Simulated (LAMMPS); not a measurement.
An MD run on a free-standing liquid film of Au with 75 % of Au sites Pt, 2352 atoms, at 2240 K.

Model: classical MD, pair style eam, the elements' _u3.eam files (universal-3 set of Foiles, Baskes and Daw) (LAMMPS).

```csv
z (Å),"number density (Å⁻³), Pt","number density (Å⁻³), Au"
-28.33,0.0000,0.0000
-27.33,0.0001,0.0004
-26.33,0.0011,0.0030
-25.32,0.0054,0.0124
-24.32,0.0169,0.0232
-23.32,0.0307,0.0232
-22.32,0.0419,0.0171
-21.31,0.0472,0.0115
-20.31,0.0476,0.0106
-19.31,0.0468,0.0113
-18.30,0.0462,0.0115
-17.30,0.0463,0.0121
-16.30,0.0452,0.0120
-15.30,0.0464,0.0123
-14.29,0.0446,0.0122
-13.29,0.0460,0.0126
-12.29,0.0438,0.0131
-11.28,0.0454,0.0129
-10.28,0.0448,0.0126
-9.280,0.0444,0.0132
-8.270,0.0440,0.0136
-7.270,0.0419,0.0156
-6.270,0.0416,0.0156
-5.270,0.0422,0.0148
-4.260,0.0429,0.0145
-3.260,0.0430,0.0146
-2.260,0.0439,0.0138
-1.250,0.0435,0.0136
-0.2500,0.0437,0.0143
0.7500,0.0433,0.0138
1.760,0.0443,0.0136
2.760,0.0441,0.0132
3.760,0.0435,0.0140
4.760,0.0433,0.0144
5.770,0.0429,0.0145
6.770,0.0442,0.0135
7.770,0.0442,0.0135
8.780,0.0450,0.0126
9.780,0.0448,0.0125
10.78,0.0454,0.0124
11.78,0.0447,0.0126
12.79,0.0449,0.0133
13.79,0.0443,0.0129
14.79,0.0455,0.0123
15.80,0.0467,0.0112
16.80,0.0474,0.0106
17.80,0.0481,0.0102
18.81,0.0473,0.0104
19.81,0.0478,0.0103
20.81,0.0465,0.0122
21.81,0.0422,0.0166
22.82,0.0316,0.0234
23.82,0.0177,0.0222
24.82,0.0061,0.0111
25.83,0.0012,0.0029
26.83,0.0001,0.0003
27.83,0.0000,0.0000
```

The run of 100 ps is too short for diffusion to even out the composition across the film. Au has gathered at the surfaces and left Au-poor zones just beneath them, while the middle is still near the overall composition, so the slope between these zones and the middle is not an equilibrium feature.

Read from the full data:
- total number density (Pt and Au) in the middle: 0.0575 Å⁻³
